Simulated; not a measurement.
Defect: Se vacancy in monolayer 1H MoSe2, neutral cell. All values below come from PBE, PAW (plane waves to 420 eV).

Settings: 48 host sites, the relaxed PBE lattice, the Γ point alone, smearing 0.01 eV, spin-restricted, no image-charge correction. Static, classical nuclei. The charge state is imposed; whether it is stable for some Fermi level was not computed. Forms of the defect that were not tried may lie lower.

Barriers: single points on a 2×2×1 k-point mesh through Γ at the bands' geometries.

The step: one Se atom jumps into the vacancy from a nearby Se site; the atom moves 3.11 Å along (-0.94, 0.00, 0.00) of the unit cell; the moving atom starts with neighbours Mo at 2.53, Mo at 2.54, Mo at 2.57; 2 Se at 3.22 Å and ends with Mo at 2.53, Mo at 2.54, Mo at 2.57; 2 Se at 3.22 Å.

### Question
Estimate the migration barrier of this step that PBE, PAW returns for this input.

### Answer
2.01 eV, the same both ways. At the saddle the moving atom has neighbours Mo at 2.39, Mo at 2.83, Mo at 2.84; Se at 2.74 Å. The saddle point's order was not checked, and it lies on a symmetry element of the cell, where a band can be held.
